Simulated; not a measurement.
For cubic perovskite RbCaF3 (cubic form, which distorts at low temperature), PBE (plane waves, PAW) gives:

```
Item                        Value
-------------------  ------------
lattice parameter a       4.514 Å
bulk modulus             47.2 GPa
cohesive energy      4.68 eV/atom
band gap                  6.41 eV
```

Problem. What does PBE0 (plane waves, PAW) give for the same quantities?

Solution. 
- lattice constant a: 4.477 Å (falls by 0.8 %)
- bulk modulus: 50.7 GPa (grows by 7.4 %)
- cohesive energy: 4.55 eV/atom (falls by 0.13 eV/atom)
- band gap: 9.34 eV (increases by 2.93 eV)

Changes are worked out from the printed values.

Unless a cell is named, each level is at its own relaxed cell (PBE 18.40, PBE0 17.95 Å³/atom).

Levels without +SOC have no spin–orbit coupling; where heavier elements are present it shifts gaps, mostly down, and can invert bands. Density-functional gaps are differences of (generalised) Kohn–Sham levels.

Caveats: the relaxation could not lower the start's symmetry, so the cell can be a saddle point above a distorted one (PBE, PBE0). The program's density-functional and Hartree–Fock values are scalar-relativistic unless marked +SOC, with PAW data made under PBE.
